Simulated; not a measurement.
Structures of equal composition on the (111) surface of silicon: Ge on all surface atoms, H on every dangling bond; Ge on all atoms bonded under the surface atoms, H on every dangling bond. The slabs share one bottom face, and each structure is named by its start. These are constructed structures in small cells; real faces may alloy, dewet or reconstruct in larger ones, and not all known structures of the face are among them. Slabs of about 14 Å, Fermi-Dirac smearing of 0.025 eV. Bottom of the slabs: silicon without Ge, H on every dangling bond, free. Relaxed from the named starts with such symmetry as they have, on meshes of like density; energies extrapolated to zero smearing; spin only where a row says so; no spin-orbit coupling, no U. Brackets mark spin-polarised runs, whose order is one that fits the cell. Where a second, spin-polarised start was run, the lower counts.

Calculation: PBE (plane waves to 420 eV, PAW).

Order them by energy per 1x1 cell (lowest first) at the level PBE.

Ge on all atoms bonded under the surface atoms, H on every dangling bond (0.000 eV), Ge on all surface atoms, H on every dangling bond (0.108 eV)
